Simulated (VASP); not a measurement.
**Ge: energy against volume**

Ge (diamond, Fd-3m, 22.123 Å³/atom and stress up to 0.22 GPa in the relaxed cell, cube axes along x, y and z) under an equal strain ε along all three axes. LDA in VASP (plane waves, PAW), 480 eV, 10×10×10 Γ-centred mesh, Gaussian smearing 0.05 eV; ions are relaxed, or left where forces stay under 0.02 eV/Å, within the symmetry of each cell.

Here V stands for volume and E for E less E0.

| volume (Å³/atom) | E less E0 (meV/atom) | pressure (GPa) |
|---|---|---|
| 20.822 | 23.29 | 5.42 |
| 21.142 | 13.54 | 3.96 |
| 21.466 | 6.47 | 2.61 |
| 21.793 | 2.01 | 1.36 |
| 22.123 | 0.00 | 0.22 |
| 22.456 | 0.18 | -0.81 |
| 22.793 | 2.52 | -1.79 |
| 23.133 | 6.93 | -2.70 |
| 23.477 | 13.23 | -3.54 |
| 24.174 | ? | ? |

The 9 complete rows are fitted with the third-order Birch-Murnaghan form, a cubic in V^(-2/3), E against V. With u = V^(-2/3) - 0.127, the rows have u = 0.005125, 0.003788, 0.002469, 0.001171, -0.000107, -0.001365, -0.002606, -0.003828, -0.005034. Least squares gives E = 0.045 + 856.4·u + 703875·u² + 2710718·u³. Residuals (row less fit): 0.003, 0.004, -0.021, -0.007, 0.039, -0.001, -0.025, 0.001, 0.005; standard error 0.023 (degrees of freedom: 5). Its minimum lies at u = -0.000610, so V0 = (0.126390)^(-3/2) = 22.26. There d²E/du² = 1398000 and d³E/du³ = 1.626e7, so B0 = (4/9) × 22.26^(-7/3) × 1398000 × 0.160218 = 71.4 GPa (the last factor turns the table's units into GPa).

Problem. Predict the withheld E at V = 24.174 from the fit, and compare with the calculation.

Solution. u = -0.007390, so E = 0.045 + 856.4 × (-0.007390) + 703875 × (-0.007390)² + 2710718 × (-0.007390)³ = 31.062 meV/atom. The calculation gives 31.21 meV/atom, 0.148 meV/atom above the prediction (0.5 % of the calculated value). The row lies outside the fitted rows, so this is an extrapolation. From the scatter of the fitted rows alone, a prediction at this place has a standard error of 0.093 meV/atom, so the miss is 1.6 times that.

This level leaves no gap over 0.05 eV at strain 0.50, 1.00, 1.50, 2.00, 3.00 %. Other structures, which can take over under pressure, weren't tried. The same form fitted to the pressure column gives B0' = 5.0. Rows are the converged runs of the series near zero and its far end; series whose fitted rows scatter by over a few per cent of the range, as at a crossing or softening among them, aren't shown in this form.
